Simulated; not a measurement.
**Cl on the 1x1 (101) (indexed on the two-atom tetragonal cell) surface of TiAl (cut with top plane Al + Ti), one in a 2x1 cell, started at the site 'top Al'**

Method: PBE (plane waves to 420 eV, PAW).

Model: 17-atom slab, 7.1 Å thick at the start under the adsorbate (thin: gaps and levels are the slab's own), 5x6x1 mesh, Fermi-Dirac 0.1 eV, dipole correction, 8 atoms held, the rest relaxed; start symmetry kept, larger cells not searched; no spin, no spin-orbit, no U, no dispersion correction. At the end it is bonded to Al + 2 Ti. In PBE it is, or lies within 0.03 eV of, the lowest of the starts that converged.

| Property | Value |
|---|---|
| adsorption energy against ½ Cl2(g) | -3.01 eV |
| work function of the top face | 4.41 eV |
| change of the work function | 0.11 eV |
| change of the step from the bottom to the top vacuum level, against the clean slab | 0.12 eV |
| energy released by relaxation | 1.45 eV |
| height of the binding atom over the mean of the host atoms within 0.3 Å of the top one | 184.8 pm |
| nearest host atoms of the binding atom | Ti at 2.49 Å, Ti at 2.49 Å, Al at 2.56 Å |
| largest move of a host atom | 0.11 Å |
| note | the adsorbate left its starting site by 1.7 Å |
| cost | very roughly 10 core-minutes |

A negative adsorption energy means that the adsorbate is more stable on the surface than in its reference.
